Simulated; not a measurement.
Where the default PAW files enter, the runs use the earlier of the program's two default sets.

Evanescent states of CsI (Pm-3m, CsCl type, 2 atoms a cell, 50.8 Å³ an atom) along the normal of (110)

These are r2SCAN (plane waves, PAW) values and carry that method's errors.

The gap is the functional's own, uncorrected, and κ follows it; spin-orbit coupling is left out.

Energies count from the valence-band top; κ is the least over a 8×6 mesh across the current.

| E (eV) | κ (1/Å) | where |
|---|---|---|
| 0.10 | 0.142 | off Γ |
| 0.32 | 0.208 | Γ |
| 0.53 | 0.242 | Γ |
| 0.73 | 0.266 | Γ |
| 0.94 | 0.283 | Γ |
| 1.16 | ? | Γ |
| 1.36 | ? | Γ |
| 1.57 | ? | Γ |
| 1.78 | ? | Γ |
| 2.00 | ? | Γ |
| 2.21 | ? | Γ |
| 2.42 | ? | Γ |
| 2.62 | ? | Γ |
| 2.83 | ? | Γ |
| 3.04 | ? | Γ |
| 3.25 | ? | Γ |
| 3.46 | 0.238 | Γ |
| 3.67 | 0.215 | Γ |
| 3.88 | 0.185 | Γ |
| 4.09 | 0.145 | Γ |
| 4.30 | 0.079 | Γ |

Q: What belongs in the gaps?

A: 
- 1.16, κ (1/Å): 0.295
- 1.36, κ (1/Å): 0.303
- 1.57, κ (1/Å): 0.308
- 1.78, κ (1/Å): 0.310
- 2.00, κ (1/Å): 0.309
- 2.21, κ (1/Å): 0.307
- 2.42, κ (1/Å): 0.301
- 2.62, κ (1/Å): 0.294
- 2.83, κ (1/Å): 0.284
- 3.04, κ (1/Å): 0.272
- 3.25, κ (1/Å): 0.257
